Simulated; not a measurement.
Start of a relaxation of cubic KMgF3 (0 0 1) on cubic KTaO3 (0 0 1) (film strained to the substrate, faces as cut), prepared with a machine-learned potential:

```yaml
crystal:
  lattice:
    - [4.02459, 0.00000, 0.14764]
    - [0.00000, 4.02459, 0.03343]
    - [2.91037, 1.88050, 26.03378]
  atoms:
    - { symbol: K, position: [0.02371, 0.99452, 0.05393] }
    - { symbol: O, position: [0.51541, 0.48739, 0.06586] }
    - { symbol: K, position: [0.87029, 0.90645, 0.21892] }
    - { symbol: Ta, position: [0.44752, 0.44944, 0.13716] }
    - { symbol: O, position: [0.94129, 0.44556, 0.14383] }
    - { symbol: O, position: [0.44182, 0.94593, 0.14382] }
    - { symbol: O, position: [0.36586, 0.40431, 0.22295] }
    - { symbol: K, position: [0.71378, 0.82266, 0.37846] }
    - { symbol: Ta, position: [0.29329, 0.36437, 0.29912] }
    - { symbol: O, position: [0.79301, 0.36413, 0.29938] }
    - { symbol: O, position: [0.29490, 0.86421, 0.29936] }
    - { symbol: O, position: [0.21486, 0.32372, 0.37641] }
    - { symbol: K, position: [0.54691, 0.73771, 0.53927] }
    - { symbol: Ta, position: [0.12979, 0.27989, 0.45924] }
    - { symbol: O, position: [0.63631, 0.28249, 0.45479] }
    - { symbol: O, position: [0.13782, 0.78251, 0.45473] }
    - { symbol: O, position: [0.05510, 0.24158, 0.53238] }
    - { symbol: Mg, position: [0.96089, 0.19766, 0.61267] }
    - { symbol: F, position: [0.45497, 0.19511, 0.61773] }
    - { symbol: F, position: [0.95657, 0.69512, 0.61727] }
    - { symbol: K, position: [0.36552, 0.65393, 0.69228] }
    - { symbol: Mg, position: [0.76940, 0.10832, 0.77344] }
    - { symbol: F, position: [0.26614, 0.10622, 0.77648] }
    - { symbol: F, position: [0.76191, 0.60685, 0.77620] }
    - { symbol: F, position: [0.86145, 0.15181, 0.69566] }
    - { symbol: K, position: [0.18546, 0.56508, 0.85313] }
    - { symbol: Mg, position: [0.61059, 0.02218, 0.93046] }
    - { symbol: F, position: [0.09814, 0.01725, 0.94356] }
    - { symbol: F, position: [0.60653, 0.52155, 0.93256] }
    - { symbol: F, position: [0.68617, 0.06377, 0.85473] }
```

The numbers are results of PBE (plane waves to 420 eV, PAW), not measurements. Spin–orbit coupling is left out; the runs are not spin-polarised. Its k-point mesh 6×6×1, Fermi–Dirac width 0.05 eV.

Held fixed: cell quantities a, b, gamma; free forces relaxed under 0.04 eV/Å.

Question: What does it relax into, and how much energy is released?

Answer: The energy falls by 0.872 eV, and the end has space group P4/mmm.

```yaml
crystal:
  lattice:
    - [4.02409, -0.00036, 0.16083]
    - [-0.00588, 4.02038, 0.18697]
    - [3.04085, 2.87783, 24.78852]
  atoms:
    - { symbol: K, position: [0.03955, 0.22601, 0.03248] }
    - { symbol: O, position: [0.52933, 0.71572, 0.04269] }
    - { symbol: K, position: [0.86746, 0.05392, 0.20459] }
    - { symbol: Ta, position: [0.45311, 0.63956, 0.11894] }
    - { symbol: O, position: [0.94763, 0.63401, 0.12441] }
    - { symbol: O, position: [0.44758, 0.13401, 0.12444] }
    - { symbol: O, position: [0.36456, 0.55103, 0.20748] }
    - { symbol: K, position: [0.69959, 0.88617, 0.37247] }
    - { symbol: Ta, position: [0.28359, 0.47002, 0.28853] }
    - { symbol: O, position: [0.78353, 0.47001, 0.28853] }
    - { symbol: O, position: [0.28349, 0.97003, 0.28853] }
    - { symbol: O, position: [0.20248, 0.38908, 0.36957] }
    - { symbol: K, position: [0.52750, 0.71414, 0.54456] }
    - { symbol: Ta, position: [0.11394, 0.30056, 0.45812] }
    - { symbol: O, position: [0.61942, 0.30614, 0.45265] }
    - { symbol: O, position: [0.11944, 0.80614, 0.45262] }
    - { symbol: O, position: [0.03767, 0.22438, 0.53438] }
    - { symbol: Mg, position: [0.95067, 0.13729, 0.62137] }
    - { symbol: F, position: [0.44924, 0.13590, 0.62280] }
    - { symbol: F, position: [0.94925, 0.63587, 0.62280] }
    - { symbol: K, position: [0.36614, 0.55274, 0.70589] }
    - { symbol: Mg, position: [0.78351, 0.97007, 0.78852] }
    - { symbol: F, position: [0.28350, 0.97007, 0.78852] }
    - { symbol: F, position: [0.78350, 0.47006, 0.78852] }
    - { symbol: F, position: [0.86678, 0.05339, 0.70525] }
    - { symbol: K, position: [0.20089, 0.38742, 0.87113] }
    - { symbol: Mg, position: [0.61635, 0.80284, 0.95567] }
    - { symbol: F, position: [0.11777, 0.80420, 0.95425] }
    - { symbol: F, position: [0.61775, 0.30424, 0.95426] }
    - { symbol: F, position: [0.70022, 0.88673, 0.87180] }
```
